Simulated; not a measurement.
Cost and result by functional for the adsorption energy of H on the unreconstructed (100) surface of rock-salt YN (top plane N + Y), one in a 2x2 cell, started at the site 'top Y', where symmetry held it, in the program (plane waves, PAW). Energies are per H against half an H2 molecule; positive means less stable than the clean slab and the gas. Single points on the PBE structure, on one kind of machine; costs are rough ratios of the slab run's core time (references not counted) to the cheapest single point. r2SCAN's cost holds its higher cutoff (500 against 420 eV). The yardstick is r2SCAN, the highest level run here, not a measurement. Spin-polarised. The points keep PBE's geometry and the start's symmetry, so the relaxation of a polaron and the settling of charge on one site are left out.

```tsv
functional	relative cost	adsorption energy (eV)	less r2SCAN (eV)
RPBE	1	1.70	-0.11
r2SCAN	2	1.81	0.00
PBE (the relaxed run's value)	–	1.70	-0.11
```

RPBE and PBE both lie about 0.11 eV below r2SCAN. Closeness to the yardstick is no proof of accuracy.

The program is an electronic-structure code.
